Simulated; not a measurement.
Spinel ZnAl2O4, treated with r²SCAN-D4 (PAW).

Settings: plane-wave cutoff 560 eV, 8×8×8 k mesh, Fermi–Dirac smearing 0.01 eV, scalar-relativistic PAW data made under PBE.

On both sides of the equilibrium volume: at 9.155 Å³/atom the pressure is 4.55 GPa and the direct gap at Γ 4.987 eV; at 9.529 Å³/atom they are -4.11 GPa and 4.679 eV. The fitted bulk modulus is 216 GPa.

Question: Work out the volume deformation potential of this gap and its pressure coefficient, in two ways.

Answer: a_V = dE_g/d ln V = (4.679 − 4.987)/ln(9.529/9.155) = -7.69 eV. Since dP = −B d ln V, dE_g/dP = −a_V/B = 36 meV/GPa. Straight from the pressures: (4.987 − 4.679)/(4.55 − (-4.11)) = 36 meV/GPa. At this level and over this range the gap at Γ widens under pressure.

Note: the bulk modulus comes from volumes at which shape and atoms were relaxed.
